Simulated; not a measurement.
Given:

End structure of the (110) surface of fluorite in its 1x1 cell (cut with top plane Ca + 2 F, bottom plane Ca + 2 F), outermost plane spacing 1.95 Å in the ideal cut:

```yaml
crystal:
  lattice:
    - [3.89616, 0.00000, 0.00000]
    - [0.00000, 5.51000, 0.00000]
    - [0.00000, 0.00000, 28.00000]
  atoms:
    - { symbol: Ca, position: [0.50000, 0.50000, 0.29745] }
    - { symbol: F, position: [0.00000, 0.73700, 0.29099] }
    - { symbol: F, position: [0.00000, 0.26300, 0.29099] }
    - { symbol: Ca, position: [0.00000, 0.00000, 0.35752] }
    - { symbol: F, position: [0.50000, 0.24877, 0.36145] }
    - { symbol: F, position: [0.50000, 0.75123, 0.36145] }
    - { symbol: Ca, position: [0.50000, 0.50000, 0.43141] }
    - { symbol: F, position: [0.00000, 0.75000, 0.43013] }
    - { symbol: F, position: [0.00000, 0.25000, 0.43013] }
    - { symbol: Ca, position: [0.00000, 0.00000, 0.50000] }
    - { symbol: F, position: [0.50000, 0.24989, 0.50000] }
    - { symbol: F, position: [0.50000, 0.75011, 0.50000] }
    - { symbol: Ca, position: [0.50000, 0.50000, 0.56859] }
    - { symbol: F, position: [0.00000, 0.75000, 0.56987] }
    - { symbol: F, position: [0.00000, 0.25000, 0.56987] }
    - { symbol: Ca, position: [0.00000, 0.00000, 0.64248] }
    - { symbol: F, position: [0.50000, 0.24877, 0.63855] }
    - { symbol: F, position: [0.50000, 0.75123, 0.63855] }
    - { symbol: Ca, position: [0.50000, 0.50000, 0.70255] }
    - { symbol: F, position: [0.00000, 0.73700, 0.70901] }
    - { symbol: F, position: [0.00000, 0.26300, 0.70901] }
```

Set-up: 21 atoms, Ca7F14, 11.7 Å thick at the start; mesh 7x5x1; 0.025 eV smearing; dipole correction on; all atoms relaxed; symmetry of the start imposed; no spin, no spin-orbit, no U.

### Question
What is the computed electron affinity (the ionisation potential less the bulk band gap) (PBE)?

### Answer
0.21 eV

### Question
What surface energy (mean of both faces) does PBE give?

### Answer
0.59 J/m²

### Question
Estimate the ionisation potential (bulk valence edge below the top vacuum level) that PBE returns for this input.

### Answer
7.35 eV
